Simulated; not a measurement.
Adsorption energy and surface dipole of Cl on the 1x1 (100) surface of rock-salt HfC (cut with top plane C + Hf), one in a 1x1 cell, started at the site 'hollow C-C-Hf-Hf', worked from the runs' numbers; total energies count from the potentials' own zero.

Computed with PBE (plane waves to 420 eV, PAW).

Set-up: 9 atoms, 7.0 Å thick at the start under the adsorbate (thin: gaps and levels are the slab's own); mesh 8x8x1; 0.1 eV smearing; dipole correction on; 4 atoms held, the rest relaxed; symmetry of the start imposed; no spin, no spin-orbit, no U, no dispersion correction. At the end it is bonded to Hf. In PBE it is, or lies within 0.03 eV of, the lowest of the starts that converged.

| quantity | value |
|---|---|
| slab with the adsorbate | -64974.599 eV |
| clean slab, same cell and mesh | -63894.215 eV |
| reference, ½ Cl2(g) | -1079.444 eV |
| area of the cell | 10.82 Å² |
| change of the step from the bottom to the top vacuum level | 2.275 eV |

Task: What is the adsorption energy against this reference?

Result: E(slab + adsorbate) − E(slab) − E(reference) = -0.94 eV, so in this state the adsorbate is more stable than in the reference, at a coverage of 9.24 a nm².

Task: What dipole does adsorption add to the slab along the outward normal (Helmholtz relation, ε₀ = 0.005526 e/(V·Å))?

Result: p = −ε₀·A·ΔV = -0.136 e·Å = -0.65 D; its negative end points to the vacuum, which raises the vacuum level.
